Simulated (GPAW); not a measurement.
**Several settings converged on β-Sn (one atom displaced, which lowers the symmetry to Imma; 2 atoms in the cell)**

```yaml
crystal:
  lattice:
    - [-2.92374, 2.92374, 1.59477]
    - [2.92374, -2.92374, 1.59477]
    - [2.92374, 2.92374, -1.59477]
  atoms:
    - { symbol: Sn, position: [0.26568, 0.76568, 0.50000] }
    - { symbol: Sn, position: [0.00000, 0.00000, 0.00000] }
```

Base method: PBE, GPAW PAW datasets PBE (gpaw-data 1.0.1) (plane waves; GPAW 25.7.0).

Base settings: mode = pw; ecut = 550 eV; xc = PBE; kpts = 5 5 5; mesh shift (steps) = 0 0 0; occupations.name = methfessel-paxton; occupations.width = 0.1 eV; occupations.order = 0; nbands = -10; convergence.density = 1e-05 e/electron.

The count of work is k-points × plane waves × bands × iterations; it is no time. 

**Shifted k-point meshes**

In this ladder: kpts_shift = 0.5 0.5 0.5.

Only quantities that move along the ladder and can be compared are tabulated.

| kpts | free energy less the last step's (meV/atom) | pressure (GPa) | largest difference of a force vector from the last step's (eV/Å) | count of work / last |
|---|---|---|---|---|
| 2 2 2 | -725.56 | -2.61 | 0.003 | 0.022 |
| 4 4 4 | 66.86 | 1.86 | 0.004 | 0.14 |
| 6 6 6 | 0.57 | 1.59 | 0.022 | 0.32 |
| 8 8 8 | -5.45 | 1.86 | 0.012 | 0.91 |
| 9 9 9 | 0.00 | 1.71 | 0.000 | 1.0 |

Coarsest kpts that holds the free energy within 5 meV/atom: not settled: the last two steps still differ by 5.5 meV/atom, over half the tolerance, so the ladder does not show it.

Coarsest kpts that holds the forces within 0.02 eV/Å: not settled: the last two steps still differ by 0.012 eV/Å, over half the tolerance, so the ladder does not show it.

Coarsest kpts that holds the pressure within 1 GPa of the last step, with all finer ones: 4 4 4, at 0.14 of the last step's count of work; the step before is off by 4.3 GPa.

**The k-point mesh at a smearing width of 0.05 eV**

In this ladder: occupations.width = 0.05 eV.

Only quantities that move along the ladder and can be compared are tabulated.

| kpts | free energy less the last step's (meV/atom) | pressure (GPa) | largest difference of a force vector from the last step's (eV/Å) | count of work / last |
|---|---|---|---|---|
| 4 4 4 | 45.19 | 1.55 | 0.010 | 0.025 |
| 6 6 6 | 7.85 | 1.66 | 0.002 | 0.055 |
| 7 7 7 | -13.26 | 1.57 | 0.034 | 0.10 |
| 11 11 11 | 0.09 | 1.79 | 0.003 | 0.27 |
| 16 16 16 | 0.00 | 1.74 | 0.000 | 1.0 |

Coarsest kpts that holds the forces within 0.02 eV/Å of the last step, with all finer ones: 11 11 11, at 0.27 of the last step's count of work; the step before is off by 0.034 eV/Å.

Coarsest kpts that holds the pressure within 0.1 GPa of the last step, with all finer ones: 11 11 11, at 0.27 of the last step's count of work; the step before is off by 0.17 GPa.

Coarsest kpts that holds the free energy within 1 meV/atom of the last step, with all finer ones: 11 11 11, at 0.27 of the last step's count of work; the step before is off by 13 meV/atom.

**The setting conv density**

Moved along: convergence.energy, convergence.eigenstates.

The mesh stays at the base's, so the ladder's end is converged at best in this setting alone.

Only quantities that move along the ladder and can be compared are tabulated.

```csv
convergence.density,free energy less the last step's (meV/atom),pressure (GPa),largest difference of a force vector from the last step's (eV/Å)
0.01 e/electron,-4.50,-0.92,0.037
0.001 e/electron,-0.03,1.87,0.008
0.0001 e/electron,0.00,2.18,0.000
1e-05 e/electron,0.00,2.21,0.000
1e-06 e/electron,0.00,2.21,0.000
1e-07 e/electron,0.00,2.21,0.000
```

Coarsest convergence.density that holds the pressure within 0.05 GPa of the last step, with all finer ones: 0.0001 e/electron; the step before is off by 0.34 GPa.

Coarsest convergence.density that holds the free energy within 0.5 meV/atom of the last step, with all finer ones: 0.001 e/electron; the step before is off by 4.5 meV/atom.

Coarsest convergence.density that holds the forces within 0.02 eV/Å of the last step, with all finer ones: 0.001 e/electron; the step before is off by 0.037 eV/Å.

On the base run: the starting cell has typed, rounded lattice constants, without a prior relaxation at this level. Its lattice was rescaled by up to half a per cent. One atom was moved a little off its site on purpose. Without a gap this mesh is coarse (it stands for a supercell whose shortest vector is 16 Å).
